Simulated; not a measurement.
Here is the system:

End structure of a constructed model of the (111)A surface of zinc-blende GaSb, Ga-terminated, 2x2 Ga adatom at T4 (bottom of the slab: 3 H on 4 bottom sites):

```xyz
36
Lattice="8.7860 0.0000 0.0000 -4.3930 7.6089 0.0000 0.0000 0.0000 31.5000" Properties=species:S:1:pos:R:3 pbc="T T T"
Sb     0.0361    -0.0246    10.0836
Sb     4.3599    -0.0191    10.0959
Sb    -2.1997     3.8480    10.0836
Sb     2.1980     3.8053     9.4911
Ga     2.1930     1.4679    10.7869
Ga     6.5957     1.2718    10.7975
Ga     0.1712     4.9696    10.7869
Ga     4.2179     4.9715    10.8041
Sb     2.1965     1.2681    13.4816
Sb     6.5895     1.2681    13.4816
Sb     0.0000     5.0726    13.4816
Sb     4.3930     5.0726    13.4816
Ga     0.0000     2.5363    14.3783
Ga     4.3930     2.5363    14.3783
Ga    -2.1965     6.3407    14.3783
Ga     2.1965     6.3407    14.3783
Sb    -0.0039     2.5340    17.0982
Sb     4.3926     2.6117    17.0656
Sb    -2.2644     6.3015    17.0659
Sb     2.2616     6.3027    17.0656
Ga    -0.0045     0.0356    18.0992
Ga     4.3936     0.0004    17.5556
Ga    -2.1679     3.7827    18.0992
Ga     2.1630     3.7851    18.0931
Sb    -0.0077     0.1020    20.8505
Sb     4.3815    -0.0066    20.1811
Sb    -2.1120     3.7468    20.8505
Sb     2.0962     3.7465    20.8448
Ga     2.4261     1.1280    21.7310
Ga     6.3428     1.1257    21.7313
Ga    -0.0066     5.3415    21.7310
Ga     4.3852     5.0681    20.9909
H     -0.0240     0.0295     8.3653
H      4.4189     0.0150     8.3774
H     -2.1830     3.7689     8.3653
Ga     4.3844    -0.0050    23.1725
```

Slab: 36 atoms, 15.2 Å thick at the start with caps and adatoms; k 3x3x1, smearing 0.025 eV, dipole-corrected; 8 atoms held, the rest relaxed; held to the start's symmetry, so lower structures may exist; no spin (no spin-polarised run to compare, though such a face may carry moments), no spin-orbit, no U. The slab shows no gap over 0.04 eV on its mesh. In PBE it is, or lies within 0.01 eV a 1x1 cell of, the lowest of the 3 structures of its composition computed so far; subsurface sites and larger cells were not tried.

Question: What is the computed work function of the top face (PBE run with an electronic-structure code)?

Answer: 4.34 eV
